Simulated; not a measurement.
**Relaxation of the atoms of a (111) slab of Cd (cut from a parent of space group no. 194; 12 atoms in the cell) at several settings**

```yaml
crystal:
  lattice:
    - [5.17649, 0.00000, 0.00000]
    - [-2.58824, 6.13087, 0.00000]
    - [0.00000, 0.00000, 17.89040]
  atoms:
    - { symbol: Cd, position: [0.78263, 0.23193, 0.27948] }
    - { symbol: Cd, position: [0.68445, 0.70223, 0.31957] }
    - { symbol: Cd, position: [0.25293, 0.17253, 0.35967] }
    - { symbol: Cd, position: [0.15474, 0.64282, 0.39976] }
    - { symbol: Cd, position: [0.72323, 0.11312, 0.43986] }
    - { symbol: Cd, position: [0.62504, 0.58341, 0.47995] }
    - { symbol: Cd, position: [0.19352, 0.05371, 0.52005] }
    - { symbol: Cd, position: [0.09534, 0.52401, 0.56014] }
    - { symbol: Cd, position: [0.66382, 0.99430, 0.60024] }
    - { symbol: Cd, position: [0.56563, 0.46460, 0.64033] }
    - { symbol: Cd, position: [0.13411, 0.93489, 0.68043] }
    - { symbol: Cd, position: [0.03593, 0.40519, 0.72052] }
```

Base: PBE, PAW files run with an electronic-structure code. Its settings: kpoints.mp_grid.grid = 5 4 1; hamiltonian.xc = pbe; hamiltonian.pseudopotentials = {kind: paw} (the program's default PAW files); scf.occupations.method = cold; scf.occupations.width = 0.1 eV; efield.axis = 3; efield.dipole_correction = true.

Each line gives the change from the base single point and the result:

- atoms moved at random; relax: default → atoms; relax.f_tol: default → 0.1 eV/Å: largest force (vector length) 0.119 eV/Å; relaxation steps 7; free energy against the base single point -42.0 meV/atom.
- atoms moved at random; scf.convergence.dr2_threshold: default (1e-07 eV) → 0.001 eV; relax: default → atoms; relax.f_tol: default → 0.03 eV/Å: largest force (vector length) 0.012 eV/Å; relaxation steps 11; free energy against the base single point -44.7 meV/atom.
- atoms moved at random; relax: default → atoms; relax.f_tol: default → 0.005 eV/Å: largest force (vector length) 0.001 eV/Å; relaxation steps 15; free energy against the base single point -44.8 meV/atom.

The starting cell comes from a database of computed structures (which also holds hypothetical and non-ambient phases and stackings), without a prior relaxation at this level. The slab is cut from that crystal, and its faces are unrelaxed. Its lattice was rescaled in the plane by a random factor within 2.5 % of one.

Keys are those of the program.
